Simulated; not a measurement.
A 49-atom cell of N interstitial in hcp Os, charge 0, off equilibrium (a step of a relaxation). These are PBE, PAW (plane waves to 420 eV) values and carry that method's errors. 4×4×4 shifted k-points, no spin polarisation. The relaxation began from host sites. No random moves were made, so the site's symmetry is held. Other starts of this defect can end lower.

```
49
Lattice="8.263 0.000 0.000 0.000 9.541 0.000 0.000 0.000 8.693" Properties=species:S:1:pos:R:3 pbc="T T T"
Os    -0.016     1.593     1.073
Os    -0.061     3.218     3.257
Os     1.261     0.729     3.178
Os     1.363     3.989     1.071
Os    -0.054     1.599     5.465
Os    -0.013     3.186     7.604
Os     1.356     0.779     7.621
Os     1.344     4.017     5.464
Os    -0.004     6.362     1.083
Os    -0.012     7.922     3.259
Os     1.364     5.591     3.262
Os     1.371     8.731     1.072
Os    -0.002     6.363     5.438
Os     0.000     7.947     7.609
Os     1.372     5.566     7.608
Os     1.355     8.696     5.462
Os     2.754     1.595     0.982
Os     2.754     3.317     3.178
Os     4.248     0.729     3.178
Os     4.145     3.989     1.071
Os     2.754     1.589     5.627
Os     2.754     3.207     7.622
Os     4.153     0.779     7.621
Os     4.164     4.017     5.464
Os     2.754     6.359     1.078
Os     2.754     7.884     3.257
Os     4.144     5.591     3.262
Os     4.137     8.731     1.072
Os     2.754     6.350     5.440
Os     2.754     7.938     7.602
Os     4.136     5.566     7.608
Os     4.153     8.696     5.462
Os     5.524     1.593     1.073
Os     5.569     3.218     3.257
Os     6.886     0.785     3.264
Os     6.886     3.983     1.077
Os     5.562     1.599     5.465
Os     5.521     3.186     7.604
Os     6.886     0.795     7.607
Os     6.886     3.992     5.438
Os     5.513     6.362     1.083
Os     5.521     7.922     3.259
Os     6.886     5.564     3.257
Os     6.886     8.740     1.078
Os     5.510     6.363     5.438
Os     5.508     7.947     7.609
Os     6.886     5.567     7.609
Os     6.886     8.739     5.438
N      2.754     1.591     3.792
```

Q: Which atoms (counted from 1) feel the largest forces, and how much energy is released by the end of this relaxation?

A: 
```json
[
 {"atom": "Os21", "Fx": "0.00", "Fy": "-0.02", "Fz": "2.57", "size (eV/Å)": "2.57"},
 {"atom": "Os18", "Fx": "0.00", "Fy": "2.05", "Fz": "-1.26", "size (eV/Å)": "2.41"},
 {"atom": "Os3", "Fx": "-1.68", "Fy": "-1.13", "Fz": "-1.27", "size (eV/Å)": "2.39"},
 {"atom": "Os19", "Fx": "1.68", "Fy": "-1.13", "Fz": "-1.27", "size (eV/Å)": "2.39"},
 {"atom": "N49", "Fx": "0.00", "Fy": "0.11", "Fz": "1.32", "size (eV/Å)": "1.33"},
 {"atom": "Os17", "Fx": "0.00", "Fy": "-0.01", "Fz": "1.28", "size (eV/Å)": "1.28"}
]
```
Relaxation lowers the energy by 0.74 eV.
